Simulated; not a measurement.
Terminations of the (101) face of tetragonal HfO2 (a metastable polymorph) against the chemical potential of O. Δμ(O) runs from -5.11 eV (Hf-rich) to 0 (O-rich), a span set by the bulk's formation energy; reservoirs: hcp Hf, ½ O2(g). Values are surface energies in J/m², without vibrational terms. Labels give the top and bottom planes; other terminations than these are not in the comparison.

All values below come from PBE (plane waves to 420 eV, PAW).

```csv
Δμ(O) (eV),O / O (stoichiometric),O / O (excess 2 O),O / O (excess 1 Hf)
-5.11,1.11,5.74,1.75
-4.09,1.11,5.03,2.47
-3.07,1.11,4.32,3.18
-2.04,1.11,3.61,3.89
-1.02,1.11,2.89,4.60
0.00,1.11,2.18,5.31
```
